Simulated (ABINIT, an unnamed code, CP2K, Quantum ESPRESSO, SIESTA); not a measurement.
## Code comparison for KAlO₃ (Pm-3m, 5 atoms in the cell)

Self-consistent single point.

```yaml
crystal:
  lattice:
    - [3.88673, 0.00000, 0.00000]
    - [0.00000, 3.88673, 0.00000]
    - [0.00000, 0.00000, 3.88673]
  atoms:
    - { symbol: K, position: [0.00000, 0.00000, 0.00000] }
    - { symbol: Al, position: [0.50000, 0.50000, 0.50000] }
    - { symbol: O, position: [0.50000, 0.50000, 0.00000] }
    - { symbol: O, position: [0.00000, 0.50000, 0.50000] }
    - { symbol: O, position: [0.50000, 0.00000, 0.50000] }
```

Shared settings, as the unnamed code writes them: kpoints.mp_grid.grid = 9 9 9; scf.occupations.method = fermi_dirac; scf.occupations.width = 0.1 eV. Potentials and cutoffs stand in the table.

```
code                                                                                                                                 model  pressure (GPa)       cutoff
----------------  ------------------------------------------------------------------------------------------------------------------------  --------------  -----------
CP2K                                                   LDA (Pade form), GPW, DZVP-MOLOPT-PBE-GTH basis, GTH-PBE potentials (POTENTIAL_UZH)           -8.07  grid 500 Ry
SIESTA            LDA PW92, numerical atomic orbitals TZP, PseudoDojo LDA standard norm-conserving potentials (rewritten from UPF to PSML)          -11.57  grid 350 Ry
Quantum ESPRESSO                                                                       LDA (PZ), GBRV 1.5 ultrasoft (LDA) pseudopotentials          -12.25        40 Ry
ABINIT                                                                                                  LDA (PW92), PAW (JTH v2.0 LDA PAW)          -12.22        48 Ry
unnamed                                                                                                LDA (PW92), PAW files made with PBE          -12.56      default
```

No clean gap comes from CP2K, SIESTA, Quantum ESPRESSO, ABINIT and the unnamed code: levels at the Fermi energy touch, overlap or are partly filled at this smearing.

The spread over the programs that give each value: pressure within 4.49 GPa.

CP2K and SIESTA use small atom-centred bases, whose incompleteness enters pressures, forces and empty levels differently from a plane-wave cutoff. The unnamed code's pressure is given at a fixed set of plane waves, as the other plane-wave codes print theirs; with its correction for the finite basis it is -12.05 GPa (the shift of 0.52 GPa shows how far the cutoff is from converged). The same LDA comes in different parametrisations, which differ slightly. In the pressure, CP2K (by 4.19) lies more than 1 GPa from the median of the plane-wave programs.

The starting cell comes from a database of computed structures (which also holds hypothetical and non-ambient phases and stackings), without a prior relaxation at this level. Its lattice was rescaled by a random factor within 2.5 % of one.

Left out of this page: GPAW and FLEUR (not drawn, or without a comparable value).

Keys are those of the unnamed code.
